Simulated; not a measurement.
This concerns the energy of one form of Si over another. The value is E(A) − E(B), in meV per atom.

A: Si (P6₃/mmc), 4 atoms in the cell; this is a structure built by hand that this text hasn't matched to a measured one, k-point mesh 12×12×4 on the run's own vectors.
```
Si
1.0
    4.12815     0.00000     0.00000
   -2.06408     3.57509     0.00000
    0.00000     0.00000     4.99370
Si
4
Direct
  0.00000   0.00000   0.25000
  0.00000   0.00000   0.75000
  0.33333   0.66667   0.25000
  0.66667   0.33333   0.75000
```

B: Si (diamond, Fd-3m), 2 atoms in the cell, k-point mesh 10×10×10 on the run's own vectors.
```xyz
2
Lattice="0.0000 2.7107 2.7107 2.7107 0.0000 2.7107 2.7107 2.7107 0.0000" Properties=species:S:1:pos:R:3 pbc="T T T"
Si     4.0661     4.0661     4.0661
Si     2.7107     2.7107     2.7107
```

All numbers come from an electronic-structure code, plane waves with PAW, the program's default PAW set, cutoff 420 eV, 500 eV for r2SCAN. The structures are at rest with PBE+D3(BJ); other levels are single points on them. Neutral cells; Fermi-Dirac smearing of at most 0.05 eV in the solids, energies taken to zero width. The lattices are those relaxed with PBE+D3(BJ), so at other levels the solids can be strained, which adds to the spread. A dispersion term (D3(BJ), or D4 for r2SCAN) was computed beside these levels and is taken off wherever the name lacks it. Nuclei at rest; no vibrational terms. No phonons were computed, so the higher form may be unstable once its symmetry is let go.

**Question.** Predict the value from r2SCAN+D4.

**Answer.** 630 meV/atom for A less B, so Si (diamond, Fd-3m) (B) lies lower.

**Question.** What do the other levels give, and how wide is the spread?

**Answer.** 
| Method | value (meV/atom) | less r2SCAN+D4 |
|---|---|---|
| PBE | 537 | -93 |

The levels shown span 93 meV/atom, from PBE (537) to r2SCAN+D4 (630).
